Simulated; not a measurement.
The parent structure is Ta2O5 (space group Pmmm, No. 47; a = 3.670 Å, b = 3.859 Å, c = 6.433 Å; a cell from a computed database, its experimental status unchecked). Axes: x, y, z lie along a, b, c of the conventional cell.

One thing is altered: biaxial strain +0.79 %, plane normal [001], relaxed out of plane (Cartesian); in-plane vectors clamped, the third vector and the atoms free.

Levels (PAW): PBEsol (420 eV, without spin-orbit coupling); r2SCAN (500 eV, no SOC); HSE06 (420 eV, no SOC).

One geometry, relaxed with PBEsol, under each level:

```json
[
 {"level": "PBEsol", "band gap": "0.28 eV", "lowest conduction level above the VBM at special points": "X 0.28 eV; U 0.33 eV; Γ 0.38 eV; S 0.45 eV", "pressure": "-37.5 kbar"},
 {"level": "r2SCAN", "band gap": "0.58 eV", "lowest conduction level above the VBM at special points": "X 0.58 eV; U 0.63 eV; Γ 0.76 eV; S 0.81 eV", "pressure": "-37.7 kbar"},
 {"level": "HSE06", "band gap": "1.50 eV", "lowest conduction level above the VBM at special points": "X 1.50 eV; U 1.55 eV; Γ 1.80 eV", "pressure": "–"}
]
```

Single points use the geometry relaxed with PBEsol. Their cutoffs differ, which shifts pressures a little. HSE06 gaps are upper bounds (no full band path). With Ta present, leaving out spin-orbit coupling can change the band edges. Whether these cells are dynamically stable was not tested. A zero or small gap of Ta2O5 under biaxial strain +0.79 %, plane normal [001], relaxed out of plane can be the functional's error rather than a property of the material.
